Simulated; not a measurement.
**BAs (R3m): band-edge transport data**

Here is the system:

```
CELL_PARAMETERS angstrom
     -0.08053     2.40272     2.40272
      2.40272    -0.08053     2.40272
      2.40272     2.40272    -0.08053
ATOMIC_POSITIONS crystal
  B  0.99865 0.99865 0.99865
  As 0.25135 0.25135 0.25135
```

Level of theory: r2SCAN with spin-orbit coupling, rigid bands (plane waves, PAW). Condition of this run: biaxial stress in (111) of -12.8 GPa (compression positive) (the target of the relaxation). Geometry: cell and atoms relaxed with PBEsol, then loaded as said.

The band gap is 1.14 eV. The electron conductivity mass (300 K, dilute; arithmetic mean of the masses along the three principal axes) is 0.42 mₑ and the hole conductivity mass (300 K, dilute; same mean) comes out as 0.37 mₑ. The effective density of states N_c (300 K) is 6.2e19 cm⁻³, the effective density of states N_v (300 K) is 4.2e18 cm⁻³ and the density-of-states mass, electrons is 1.83 mₑ. The density-of-states mass, holes is 0.30 mₑ. The Seebeck coefficient, n-type 1e19 cm⁻³, 300 K comes out as -369 μV/K and the best n-type power factor at 300 K for τ = 10 fs (along x, y or z of the cell as given, which are equivalent, not the principal axes; densities from 1e16 to 1e21 cm⁻³ tried, whether or not they can be reached) is 26 μW/(cm·K²) at 1e20 cm⁻³. The Seebeck coefficient, p-type 1e19 cm⁻³, 300 K comes out as 165 μV/K.

Rigid bands; masses and Seebeck coefficients take one relaxation time τ for all states and one kind of carrier; polarons and phonon drag are left out. Geometry: cell and atoms relaxed with PBEsol.
